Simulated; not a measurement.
## Several settings converged on CoO (R3m, 4 atoms in the cell)

```
CELL_PARAMETERS angstrom
      4.23870     2.11935     2.11935
      2.11935     4.23870     2.11935
      2.11935     2.11935     4.23870
ATOMIC_POSITIONS crystal
  Co 0.00341 0.00341 0.00341
  Co 0.50000 0.50000 0.50000
  O  0.25000 0.25000 0.25000
  O  0.75000 0.75000 0.75000
```
Moments meant for the start (each program seeds them in its own way; μB, in the order of the atoms Co Co O O): 3.0 -3.0 0.0 0.0.

Base method: PBE (plane waves, PAW).

Base settings: basis.ecutwfc = 420 eV; kpoints.mp_grid.grid = 10 10 10; hamiltonian.xc = pbe; hamiltonian.pseudopotentials = {kind: paw} (the program's default PAW files); magnetization.spin_polarized = true; scf.occupations.method = fermi_dirac; scf.occupations.width = 0.05 eV.

The count of work is k-points × plane waves × bands × iterations; it is no time. 

**Shifted k-point meshes**

In this ladder: kpoints.mp_grid.shift = 0.5 0.5 0.5.

Only quantities that move along the ladder and can be compared are tabulated.

```tsv
kpoints.mp_grid.grid	free energy less the last step's (meV/atom)	pressure (GPa)	largest difference of a force vector from the last step's (eV/Å)	count of work / last
2 2 2	32.07	-3.79	0.164	0.0018
3 3 3	13.60	0.05	0.006	0.0078
4 4 4	3.32	-0.77	0.029	0.013
6 6 6	0.87	-1.19	0.002	0.038
8 8 8	0.09	-1.14	0.001	0.074
20 20 20	0.00	-1.18	0.000	1.0
```

Coarsest kpoints.mp_grid.grid that holds the forces within 0.02 eV/Å of the last step, with all finer ones: 6 6 6, at 0.038 of the last step's count of work; the step before is off by 0.029 eV/Å.

Coarsest kpoints.mp_grid.grid that holds the pressure within 0.2 GPa of the last step, with all finer ones: 6 6 6, at 0.038 of the last step's count of work; the step before is off by 0.41 GPa.

Coarsest kpoints.mp_grid.grid that holds the free energy within 1 meV/atom of the last step, with all finer ones: 6 6 6, at 0.038 of the last step's count of work; the step before is off by 3.3 meV/atom.

**The k-point mesh at a smearing width of 0.05 eV**

The second cell is the first with its lattice scaled by 0.98.

Only quantities that move along the ladder and can be compared are tabulated.

```csv
kpoints.mp_grid.grid,energy of the compressed cell less the first (meV/atom),pressure (GPa),largest difference of a force vector from the last step's (eV/Å),count of work / last
5 5 5,16.05,-1.27,0.010,0.057
8 8 8,16.50,-1.14,0.001,0.21
12 12 12,16.43,-1.18,0.000,0.63
14 14 14,16.43,-1.18,0.000,1.0
```

Coarsest kpoints.mp_grid.grid that holds the pressure within 0.05 GPa of the last step, with all finer ones: 8 8 8, at 0.21 of the last step's count of work; the step before is off by 0.09 GPa.

Coarsest kpoints.mp_grid.grid that holds the energy of the compressed cell less the first within 0.2 meV/atom of the last step, with all finer ones: 8 8 8, at 0.21 of the last step's count of work; the step before is off by 0.38 meV/atom.

Coarsest kpoints.mp_grid.grid that holds the forces within 0.005 eV/Å of the last step, with all finer ones: 8 8 8, at 0.21 of the last step's count of work; the step before is off by 0.010 eV/Å.

**The SCF threshold**

The mesh stays at the base's, so the ladder's end is converged at best in this setting alone.

Only quantities that move along the ladder and can be compared are tabulated.

| scf.convergence.dr2_threshold | pressure (GPa) | largest difference of a force vector from the last step's (eV/Å) | count of work / last |
|---|---|---|---|
| 0.1 eV | -1.36 | 0.018 | 0.30 |
| 0.001 eV | -1.22 | 0.018 | 0.37 |
| 1e-05 eV | -1.19 | 0.000 | 0.67 |
| 1e-07 eV | -1.19 | 0.000 | 0.77 |
| 1e-12 eV | -1.19 | 0.000 | 1.0 |

Coarsest scf.convergence.dr2_threshold that holds the pressure within 0.05 GPa of the last step, with all finer ones: 0.001 eV, at 0.37 of the last step's count of work; the step before is off by 0.17 GPa.

Coarsest scf.convergence.dr2_threshold that holds the forces within 0.01 eV/Å of the last step, with all finer ones: 1e-05 eV; the step before is off by 0.018 eV/Å.

On the base run: the starting cell has typed, rounded lattice constants, without a prior relaxation at this level. Its lattice was rescaled by up to half a per cent. One atom was moved a little off its site on purpose. The magnetic order is the one reached from the typed start; others were not searched systematically. The program's pressure includes its estimate of the finite-basis (Pulay) stress.

Keys are those of the program.
